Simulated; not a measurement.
A self-consistent single point of InAs (R3m, 2 atoms in the cell) with the unnamed code.

Level of theory: LDA (PW92), PAW files made with PBE (plane waves; the unnamed code).

```
CELL_PARAMETERS angstrom
      0.00000     3.02091     3.02091
      3.02091     0.00000     3.02091
      3.02091     3.02091     0.00000
ATOMIC_POSITIONS crystal
  In 0.00478 0.00478 0.00478
  As 0.25000 0.25000 0.25000
```

Reference input (self-consistent single point, DFT, LDA (PW92), plane waves, PAW files made with PBE): basis.ecutwfc = 30.9 Ry; kpoints.mp_grid.grid = 7 7 7; hamiltonian.xc = lda; hamiltonian.pseudopotentials = {kind: paw} (the program's default PAW files); scf.occupations.method = fermi_dirac; scf.occupations.width = 0.0037 Ry. This run's input differs from it in these lines:

Unnamed-code input:
```diff
@@ -11,3 +11,3 @@
 kpoints:
-  mp_grid: { grid: [7, 7, 7] }
+  mp_grid: { grid: [22, 22, 22] }
 hamiltonian:
@@ -16,3 +16,3 @@
 scf:
-  occupations: { method: fermi_dirac, width: 0.0037 Ry }
+  occupations: { method: tetrahedron }
 output:
```

Output, abridged:

```
SCF iter   1: F=—  HF=-10231.417628 eV  |F-HF|=—  |Δ(HF+E_count)|=         —  Δρ=2.77e-2  dr2=3.77e-1  ethr=3.10e-3  ⟨swp⟩=6.0  Hψ=92515  notcnv=0
all-band conjugate gradients solve this SCF's bands
preconditioner: auto → Kerker (q_TF=auto, 2.437 Å⁻¹)
SCF iter   2: F=—  HF=-10231.343900 eV  |F-HF|=—  |Δ(HF+E_count)|=   7.37e-2  Δρ=1.76e-2  dr2=1.72e-1  ethr=1.35e-3  ⟨swp⟩=2.0  Hψ=30699  notcnv=0
SCF iter   3: F=—  HF=-10231.293150 eV  |F-HF|=—  |Δ(HF+E_count)|=   5.07e-2  Δρ=3.22e-3  dr2=1.09e-2  ethr=6.13e-4  ⟨swp⟩=3.0  Hψ=26514  notcnv=0
   [... lines left out ...]
SCF iter   7: F=—  HF=-10231.292110 eV  |F-HF|=—  |Δ(HF+E_count)|=   8.51e-6  Δρ=5.08e-5  dr2=1.23e-6  ethr=8.16e-8  ⟨swp⟩=2.0  Hψ=36878  notcnv=0
SCF iter   8: F=-10231.292111 eV  HF=-10231.292111 eV  |F-HF|=2.78e-9  |Δ(HF+E_count)|=   1.01e-6  Δρ=7.24e-6  dr2=3.40e-8  ethr=3.57e-10  ⟨swp⟩=3.0  Hψ=77970  notcnv=0
the band table was not solved further: it holds the bands as the self-consistency loop left them (on a frozen-density pass, as that pass's own solve left …
SCF 1 converged in 8 iterations: F = -10231.292111 eV  dr2 = 3.40e-8
Stability not checked (fill_not_monotonic)
Free energy (F): -10231.292111 eV
Internal energy: -10231.292111 eV  (E = F + TS)
E sigma→0 (E₀):  -10231.292111 eV
Fermi energy:    7.450540 eV
--- Forces (eV/Å), atoms counted from 1 ---
  atom   1  In    -0.23706829    -0.23706829    -0.23706829
  atom   2  As     0.23706796     0.23706796     0.23706796
--- Stress (GPa, compression-positive) ---
       -0.414579       0.690297       0.690297
        0.690297      -0.414579       0.690297
        0.690297       0.690297      -0.414579
  P = ⅓ Tr σ = -0.4146 GPa (-4.146 kbar)
  The stress holds the Pulay correction. Without it, at fixed plane waves, as pw.x and ABINIT print it: P = -0.4370 GPa
```

The run converged in 8 iterations. Against the reference run the free energy drops by 4.3 meV/atom, the pressure hardly changes (-0.38 to -0.41 GPa) and the largest force hardly changes (0.407 to 0.411 eV/Å).

The starting cell has typed, rounded lattice constants, without a prior relaxation at this level. Its lattice was rescaled by up to half a per cent. One atom was moved a little off its site on purpose. The unnamed code's pressure includes its estimate of the finite-basis (Pulay) stress. The run gives no clean gap (the highest filled and lowest empty bands touch at Γ, at the Fermi energy), which alone does not show that the compound is a metal.

Cost on one core of a shared machine: roughly 50 s.
